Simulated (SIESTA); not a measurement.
A self-consistent single point of BaF2 (P1, 3 atoms in the cell) with SIESTA

Level of theory: LDA PW92, numerical atomic orbitals DZP, PseudoDojo LDA standard norm-conserving potentials (rewritten from UPF to PSML) in SIESTA.

This input was run:

```
# files in the folder: Ba.psml F.psml (PseudoDojo LDA standard)
SystemName  BaF2
SystemLabel baf2

NumberOfAtoms                3
NumberOfSpecies              2
%block ChemicalSpeciesLabel
  1 56 Ba
  2 9 F
%endblock ChemicalSpeciesLabel
LatticeConstant              1.0 Bohr
%block LatticeVectors
     0.000000000    5.882462313    5.882462313
     5.882462313    0.000000000    5.882462313
     5.882462313    5.882462313    0.000000000
%endblock LatticeVectors
AtomicCoordinatesFormat      Fractional
%block AtomicCoordinatesAndAtomicSpecies
    -0.008415000   -0.004830000    0.002692000  1
     0.260486000    0.243434000    0.255204000  2
     0.747929000    0.761395000    0.742103000  2
%endblock AtomicCoordinatesAndAtomicSpecies

XC.functional                LDA
XC.authors                   PW92
PAO.BasisSize                DZP
PAO.EnergyShift              0.005 Ry
MeshCutoff                   300 Ry
%block kgrid.MonkhorstPack
    6   0   0  0.0
    0   6   0  0.0
    0   0   6  0.0
%endblock kgrid.MonkhorstPack
OccupationFunction           FD
ElectronicTemperature        10 K

MaxSCFIterations             150
SCF.Mixer.Method             Pulay
SCF.Mixer.Weight             0.25
SCF.Mixer.History            6
SCF.DM.Tolerance             1.0E-04
Diag.ParallelOverK           true
WriteForces                  true
Charge.Mulliken              end
```

Log, with long lists cut:

```
reinit: Reading from file input.fdf

reinit: System Name: BaF2
reinit: System Label: baf2

coor:   Atomic-coordinates input format  =     Fractional

siesta: Atomic coordinates (Bohr) and species
siesta:     -0.01258  -0.03367  -0.07791  1        1
siesta:      2.93322   3.03353   2.96429  2        2
siesta:      8.84427   8.76506   8.87854  2        3

siesta: System type = bulk

initatomlists: Number of atoms, orbitals, and projectors:      3    35    44

siesta: ******************** Simulation parameters ****************************
redata: Spin configuration                          = none
redata: Time-Reversal Symmetry                      = T
redata: Number of Atomic Species                    =        2
redata: Mesh Cutoff                                 =   300.0000 Ry
redata: Net charge of the system                    =     0.0000 |e|
redata: Min. number of SCF Iter                     =        0
redata: Max. number of SCF Iter                     =      150
redata: SCF convergence failure will abort job
redata: SCF mix quantity                            = Hamiltonian
redata: Mix DM or H after convergence               =   F
redata: Recompute H after scf cycle                 =   F
redata: Mix DM in first SCF step                    =   T
redata: No kicks to SCF
redata: DM Mixing Weight for Kicks                  =     0.5000
redata: Require Harris convergence for SCF          =   F
redata: Harris energy tolerance for SCF             =     0.000100 eV
redata: Require DM convergence for SCF              =   T
redata: DM tolerance for SCF                        =     0.000100
redata: Require EDM convergence for SCF             =   F
redata: EDM tolerance for SCF                       =     0.001000 eV
redata: Require H convergence for SCF               =   T
redata: Hamiltonian tolerance for SCF               =     0.001000 eV
redata: Require (free) Energy convergence for SCF   =   F
   [... lines left out ...]
diag: Parallel distribution                         =     1 x     1
diag: Used triangular part                          = Lower
diag: Absolute tolerance                            =  0.100E-15
diag: Orthogonalization factor                      =  0.100E-05
diag: Memory factor                                 =  1.0000

superc: Internal auxiliary supercell:     5 x     5 x     5  =     125
superc: Number of atoms, orbitals, and projectors:    375   4375   5500

                        Single-point calculation

superc: Internal auxiliary supercell:     5 x     5 x     5  =     125
superc: Number of atoms, orbitals, and projectors:    375   4375   5500

outcell: Unit cell vectors (Ang):
        0.000000    3.112865    3.112865
        3.112865    0.000000    3.112865
        3.112865    3.112865    0.000000

outcell: Cell vector modules (Ang)   :    4.402256    4.402256    4.402256
outcell: Cell angles (23,13,12) (deg):     60.0000     60.0000     60.0000
outcell: Cell volume (Ang**3)        :     60.3269
new_DM -- step:     1
Initializing Density Matrix...

Attempting to read DM from file... Failed...
DM filled with atomic data:

InitMesh: MESH = 40 x 40 x 40 = 64000
InitMesh: Mesh cutoff (required, used) =   300.000   342.265 Ry

stepf: Fermi-Dirac step function
        iscf     Eharris(eV)        E_KS(eV)     FreeEng(eV)     dDmax    Ef(eV) dHmax(eV)
   scf:    1    -2100.708592    -2104.278405    -2104.278405  1.033511 -8.599205  7.721929
   scf:    2    -2107.004403    -2105.852837    -2105.852837  0.439144 -8.806641  3.067628
   scf:    3    -2106.204393    -2106.133497    -2106.133497  0.409948 -9.107347  0.257220
   scf:    4    -2106.123833    -2106.135671    -2106.135671  0.065787 -9.292179  0.455549
   scf:    5    -2106.073613    -2106.107986    -2106.107986  0.071218 -9.289973  1.011131
   scf:    6    -2106.157896    -2106.142295    -2106.142295  0.126844 -9.261460  0.068785
   scf:    7    -2106.142298    -2106.142296    -2106.142296  0.000047 -9.261432  0.068462
   scf:    8    -2106.142509    -2106.142455    -2106.142455  0.009977 -9.258342  0.002083
   scf:    9    -2106.142455    -2106.142455    -2106.142455  0.000319 -9.258683  0.000278
   scf:   10    -2106.142455    -2106.142455    -2106.142455  0.000058 -9.258690  0.000009
SCF Convergence by DM+H criterion
max |DM_out - DM_in|         :     0.0000580688
max |H_out - H_in|      (eV) :     0.0000094107
SCF cycle converged after 10 iterations

Using DM_out to compute the final energy and forces

siesta: E_KS(eV) =            -2106.1425

siesta: E_KS - E_eggbox =     -2106.1425

siesta: Atomic forces (eV/Ang):
     1    0.005948    0.126340    0.264733
     2    0.037792   -0.214800   -0.102465
     3   -0.041426    0.084181   -0.164740
   Tot    0.002313   -0.004280   -0.002472
   Max    0.264733
   Res    0.141456    sqrt( Sum f_i^2 / 3N )
   Max    0.264733    constrained

Stress tensor Voigt[x,y,z,yz,xz,xy] (kbar):       34.91       34.74       35.61       -1.52        4.85       -1.04
(Free)E + p*V (eV/cell)    -2107.4635
Target enthalpy (eV/cell)    -2106.1425

siesta: Program's energy decomposition (eV):
siesta: Ebs     =      -414.293237
siesta: Eions   =      3418.048837
siesta: Ena     =       760.903300
siesta: Ekin    =      1065.157544
siesta: Enl     =       -42.038387
siesta: Eso     =         0.000000
siesta: Edftu   =         0.000000
siesta: DEna    =         2.300219
siesta: DUscf   =         1.254554
siesta: DUext   =         0.000000
siesta: Ex      =      -426.813471
siesta: Ec      =       -48.857377
siesta: Exc     =      -475.670848
siesta: Eharris =     -2106.142455
siesta: Etot    =     -2106.142455
siesta: FreeEng =     -2106.142455

siesta: Atomic forces (eV/Ang):
siesta:      1    0.005948    0.126340    0.264733
siesta:      2    0.037792   -0.214800   -0.102465
siesta:      3   -0.041426    0.084181   -0.164740
siesta: ----------------------------------------
siesta:    Tot    0.002313   -0.004280   -0.002472

siesta: Stress tensor (static) (eV/Ang**3):
siesta:     0.021789   -0.000649    0.003025
siesta:    -0.000649    0.021680   -0.000949
siesta:     0.003025   -0.000949    0.022226

siesta: Cell volume =         60.326879 Ang**3

siesta: Pressure (static):
siesta:                Solid            Molecule  Units
siesta:          -0.00023851         -0.00017662  Ry/Bohr**3
siesta:          -0.02189864         -0.01621677  eV/Ang**3
siesta:         -35.08549097        -25.98213516  kBar

mulliken: Atomic and Orbital Populations:

Species: Ba
Atom  Qatom  Qorb
               5s      6s      6s      5py     5pz     5px     6py     6pz
               6px
   1  8.645   1.981   0.379  -0.111   1.987   1.987   1.987   0.145   0.145
              0.145

Species: F
Atom  Qatom  Qorb
               2s      2s      2py     2pz     2px     2py     2pz     2px
               3Pdxy   3Pdyz   3Pdz2   3Pdxz   3Pdx2-y2
   2  7.678   1.965  -0.052   2.295   2.296   2.297  -0.375  -0.376  -0.376
              0.000   0.000   0.001   0.000   0.001
   3  7.678   1.964  -0.052   2.296   2.295   2.296  -0.376  -0.375  -0.376
              0.000   0.000   0.001   0.000   0.001

mulliken: Qtot =       24.000

Mulliken Atomic Populations:
Atom #   charge [q] valence [e]  Species
     1     1.355442    8.644558  Ba
     2    -0.677800    7.677800  F
     3    -0.677642    7.677642  F
 Total     0.000000
```

The run converged in 10 iterations.

The starting cell comes from a database of computed structures (which also holds hypothetical and non-ambient phases and stackings), without a prior relaxation at this level. Its atoms were displaced at random from the sites of space group no. 225. Values carry the incompleteness of an atom-centred basis. With a pressure of about -4 GPa the cell is away from its equilibrium volume at this level.
